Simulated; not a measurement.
**Nb3Ga: response to strain**

Take Nb₃Ga in the A15 (Cr3Si type) structure (space group Pm-3n, No. 223; a = 5.120 Å) as the base. Axes: x, y, z lie along the cube axes.

Strains are applied to the cell and any free atomic positions relax; under biaxial strain the out-of-plane vector relaxes too.

Method: PBEsol/PAW, no spin-orbit coupling.

Notes on the quantities. pressure: mean of the normal stresses, compression positive; energy relative to the base: free energy F.

| variant | pressure | energy relative to the base | volume per atom | space group |
|---|---|---|---|---|
| base | 0.0 GPa | 0 meV/atom | 16.78 Å³ | Pm-3n (No. 223) |
| biaxial strain −0.87 %, plane normal [001], relaxed out of plane | 1.6 GPa | +2.2 meV/atom | 16.63 Å³ | P4_2/mmc (No. 131) |
| uniaxial strain ε_xx = +4.34 % | -6.6 GPa | +24 meV/atom | 17.51 Å³ | P4_2/mmc (No. 131) |
| tensor shear ε_xz = −3.03 % | 0.5 GPa | +6.5 meV/atom | 16.76 Å³ | Cccm (No. 66) |

Without a gap, meshes like the base's 9×9×9 leave anisotropic stresses uncertain by several tenths of a GPa, and small strain energies with them. Stability against distortions was not tested. All final runs are without spin polarisation.
